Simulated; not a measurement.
A calculation on α-quartz-type GeO2 (metastable phase) returned lattice constant a 4.990 Å, lattice parameter c 5.692 Å.

For reference: lattice constant a 4.987 Å (measured, temperature not stated, no zero-point or thermal correction; as tabulated in Saito and Ono (2011), arXiv:1008.4998); lattice parameter c 5.652 Å (measured, temperature not stated, no zero-point or thermal correction; as tabulated in Saito and Ono (2011), arXiv:1008.4998).

### Question
Which level of theory produced these numbers?
A) PBE0
B) LDA
C) PBEsol
D) r²SCAN+rVV10

### Answer
C, PBEsol

The others give: PBE0 5.060 Å, 5.698 Å; r²SCAN+rVV10 4.924 Å, 5.649 Å; LDA 4.890 Å, 5.615 Å.

Unless a cell is named, each level is at its own relaxed cell (LDA 12.92, PBE0 14.04, PBEsol 13.64, r²SCAN+rVV10 13.18 Å³/atom).

The program's density-functional and Hartree–Fock values are scalar-relativistic unless marked +SOC, with PAW data made under PBE.
